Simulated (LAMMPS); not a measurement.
Size effects in liquid Si (melted from the diamond structure) at 1860 K and zero pressure.

Computed with classical MD, pair style sw, file Si.sw; code LAMMPS.

```tsv
atoms	volume	first peak of g(r)	D(Si)	rough cost (core-seconds per simulated ps)
64	18.97 ± 0.03 Å³/atom	2.55 Å, height 2.3	(6.5 ± 0.5) × 10^-5 cm²/s	0.16
216	18.96 ± 0.01 Å³/atom	2.52 Å, height 2.2	(8.4 ± 0.6) × 10^-5 cm²/s	1.0
1728	18.943 ± 0.008 Å³/atom	2.52 Å, height 2.1	(9.5 ± 0.3) × 10^-5 cm²/s	3
```

Periodic images slow diffusion in small cells, by a term that falls as 1/L. The small differences in the first peak of g(r) are no clear size effect: they are comparable to its bin width and sampling noise. Costs are rough: they come from shared cores, and the 1728-atom run used another processor, so they don't show how cost scales with size.

Caution: a run this short can hold a crystal over, or a liquid under, the potential's own melting point, which these runs don't give.

Errors of D are the spread over four groups of atoms in one short run; a floor of about 5 %, a picked value, is safer.

Uncertainties are statistical and leave out the potential's own error.
